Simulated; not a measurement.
**LiH, response to strain**

Consider LiH in the rock salt structure (space group Fm-3m, No. 225; a = 4.007 Å). Axes: x, y, z lie along the cube axes.

Strains are applied to the cell and any free atomic positions relax; under biaxial strain the out-of-plane vector relaxes too; under stress the whole cell relaxes.

Levels (PAW): PBE (420 eV, no spin-orbit coupling); r2SCAN (500 eV, without spin-orbit coupling).

The base cell above is that of PBE; each level relaxes its own structures.

Notes on the quantities. energy relative to the base: free energy F.

| case | energy relative to the base, PBE | energy relative to the base, r2SCAN |
|---|---|---|
| biaxial strain +1.80 %, plane normal [001], relaxed out of plane | +1.4 meV/atom | +1.4 meV/atom |
| biaxial strain +1.90 %, plane normal [001], relaxed out of plane | +1.6 meV/atom | +1.6 meV/atom |
| isotropic strain +1.76 % | +2.4 meV/atom | +2.4 meV/atom |
| isotropic strain +3.85 % | +11 meV/atom | +11 meV/atom |
| uniaxial strain ε_yy = −2.18 % | +1.1 meV/atom | +1.1 meV/atom |
| uniaxial strain ε_yy = −0.84 % | +0.2 meV/atom | +0.2 meV/atom |
| strain tensor (xx, yy, zz, yz, xz, xy) = (+2.77, −1.25, −0.80, −1.21, +0.46, −1.02) % | +3.0 meV/atom | +3.1 meV/atom |
| uniaxial stress, 5 GPa compression along x | +6.0 meV/atom | +5.9 meV/atom |
| strain tensor (xx, yy, zz, yz, xz, xy) = (+0.40, +0.56, −0.01, +0.59, +0.70, +1.82) % | +2.1 meV/atom | +2.2 meV/atom |
| strain tensor (xx, yy, zz, yz, xz, xy) = (+1.62, −0.14, +0.94, −1.84, −0.19, −0.78) % | +2.7 meV/atom | +2.9 meV/atom |
| strain tensor (xx, yy, zz, yz, xz, xy) = (−1.61, −1.77, +1.41, +0.62, +0.06, −0.91) % | +2.2 meV/atom | +2.2 meV/atom |

The two levels differ by at most about 0.3 meV/atom. Near ties aside, they put the cases in the same order.

Stability under load was not tested beyond the relaxation.
